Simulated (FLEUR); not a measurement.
**Short convergence ladders for the (001) slab of CaSi2 (cut from a parent of space group no. 164; 3 atoms in the cell)**

```xyz
3
Lattice="3.8650 0.0000 0.0000 -1.9325 3.3472 0.0000 0.0000 0.0000 18.0675" Properties=species:S:1:pos:R:3 pbc="T T T"
Ca     0.0000     0.0000     9.0338
Si     1.9325     1.1157     7.0000
Si     0.0000     2.2314    11.0675
```

Base method: FLEUR with LDA (Vosko-Wilk-Nusair), all-electron FLAPW (FLEUR, film geometry), scalar-relativistic valence.

Base settings: Kmax = 3.9 1/bohr; GmaxXC = 13.7 1/bohr; xcFunctional = vwn; jspins = 1; l_soc = F; mode = hist; fermiSmearingEnergy = 0.00367493 Htr; mesh (inpgen div1-3) = 5 5 1; inpgen gamma flag = false; Gmax = 13.7 1/bohr.

Core times come from one kind of shared machine, to one figure; runs under 30 s give none.

**The k-point mesh**

Moved along: kpt_gamma.

Only quantities that move along the ladder and can be compared are tabulated.

| kpt_div | free energy less the last step's (meV/atom) | largest difference of a force vector from the last step's (eV/Å) | core time / last (rough) |
|---|---|---|---|
| 2 2 1 | -284.33 | 0.958 | 0.1 |
| 3 3 1 | -172.13 | 0.220 | 0.1 |
| 4 4 1 | 67.12 | 0.195 | 0.2 |
| 5 5 1 | 14.91 | 0.043 | 0.2 |
| 6 6 1 | 12.55 | 0.016 | 0.2 |
| 7 7 1 | -1.90 | 0.048 | 0.2 |
| 8 8 1 | -4.31 | 0.001 | 0.2 |
| 10 10 1 | 1.91 | 0.021 | 0.3 |
| 13 13 1 | -0.48 | 0.003 | 0.4 |
| 18 18 1 | 0.01 | 0.001 | 0.7 |
| 22 22 1 | 0.00 | 0.000 | 1 |

Coarsest kpt_div that holds the forces within 0.01 eV/Å of the last step, with all finer ones: 13 13 1, at about 0.4 of the last step's time; the step before is off by 0.021 eV/Å.

Coarsest kpt_div that holds the free energy within 1 meV/atom of the last step, with all finer ones: 13 13 1, at about 0.4 of the last step's time; the step before is off by 1.9 meV/atom.

**The basis cutoff**

Moved along: Gmax, GmaxXC.

The mesh stays at the base's, so the ladder's end is converged at best in this setting alone.

Only quantities that move along the ladder and can be compared are tabulated.

| Kmax | free energy less the last step's (meV/atom) | core time / last (rough) |
|---|---|---|
| 2.76 1/bohr | 31.59 | 0.05 |
| 3.02 1/bohr | 12.01 | 0.06 |
| 3.26 1/bohr | 4.96 | 0.07 |
| 3.6 1/bohr | 1.63 | 0.09 |
| 3.9 1/bohr | 0.76 | 0.1 |
| 4.27 1/bohr | 0.35 | 0.2 |
| 4.78 1/bohr | 0.15 | 0.3 |
| 5.52 1/bohr | 0.00 | 1 |

Coarsest Kmax that holds the free energy within 2 meV/atom of the last step, with all finer ones: 3.6 1/bohr, at about 0.09 of the last step's time; the step before is off by 5.0 meV/atom.

**The setting dTilda**

The mesh stays at the base's, so the ladder's end is converged at best in this setting alone.

Only quantities that move along the ladder and can be compared are tabulated.

```tsv
dTilda	free energy less the last step's (meV/atom)	largest difference of a force vector from the last step's (eV/Å)	core time / last (rough)
15.67 bohr	23.13	0.104	0.8
16.67 bohr	0.26	0.001	0.6
17.67 bohr	0.10	0.000	0.7
18.67 bohr	0.05	0.000	0.8
20.67 bohr	0.00	0.000	1
```

Coarsest dTilda that holds the forces within 0.005 eV/Å of the last step, with all finer ones: 16.67 bohr; the step before is off by 0.10 eV/Å.

Coarsest dTilda that holds the free energy within 1 meV/atom of the last step, with all finer ones: 16.67 bohr; the step before is off by 23 meV/atom.

On the base run: the starting cell comes from a database of computed structures (which also holds hypothetical and non-ambient phases and stackings), without a prior relaxation at this level. The slab is cut from that crystal, and its faces are unrelaxed. Its lattice was rescaled by up to half a per cent. Spin polarisation is off, though cut faces can carry moments. Values depend on the basis (sphere radii, cutoffs, local orbitals), which need not be converged.
